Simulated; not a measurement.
This concerns the formation energy of Cu3Sb (P6/mmm) from the elements. Reaction: Sb (R-3m) + 3 Cu (fcc) → Cu3Sb (P6/mmm). A negative value means that the right-hand side lies lower. The value is per atom of the solid.

Cu3Sb (P6/mmm), 4 atoms in the cell; this is a structure built by hand that this text hasn't matched to a measured one; spin state with PBE: run without spin, k-point mesh 12×12×10 on the run's own vectors.
```
CELL_PARAMETERS angstrom
      4.46745     0.00000     0.00000
     -2.23372     3.86892     0.00000
      0.00000     0.00000     4.85912
ATOMIC_POSITIONS crystal
  Sb 0.00000 0.00000 0.00000
  Cu 0.00000 0.00000 0.50000
  Cu 0.33333 0.66667 0.00000
  Cu 0.66667 0.33333 0.00000
```

Sb (R-3m), 2 atoms in the cell, k-point mesh 10×10×10 on the run's own vectors. Conventional cell: a = 4.3241 Å, b = 4.3241 Å, c = 11.0498 Å, α = 90.00°, β = 90.00°, γ = 120.00°.

Cu (fcc, Fm-3m), 1 atom in the cell; spin state with PBE: run without spin, k-point mesh 28×28×28 on the run's own vectors. Conventional cell: a = 3.5631 Å, b = 3.5631 Å, c = 3.5631 Å, α = 90.00°, β = 90.00°, γ = 90.00°.

Computed with an electronic-structure code (plane waves, PAW), the program's default PAW set, cutoff 420 eV, 500 eV for r2SCAN. The structures are at rest with PBE+D3(BJ); other levels are single points on them. Neutral cells; Fermi-Dirac smearing of at most 0.10 eV in the solids, energies taken to zero width. The lattices are those relaxed with PBE+D3(BJ), so at other levels the solids can be strained, which adds to the spread. A dispersion term (D3(BJ), or D4 for r2SCAN) was computed beside these levels and is taken off wherever the name lacks it. Static lattices, no vibrational contributions. Spin-orbit coupling is left out.

Problem. Give the value at the level r2SCAN.

Solution. 0.45 eV/atom, for Sb (R-3m) + 3 Cu (fcc) → Cu3Sb (P6/mmm).

Problem. What do the other levels give, and how wide is the spread?

Solution. 
```json
[
 {"Method": "PBE", "value (eV/atom)": "0.42", "less r2SCAN": "-0.03"},
 {"Method": "r2SCAN+D4", "value (eV/atom)": "0.50", "less r2SCAN": "0.05"}
]
```

The levels shown span 0.08 eV/atom, from PBE (0.42) to r2SCAN+D4 (0.50).

The program is a code for electronic structure.
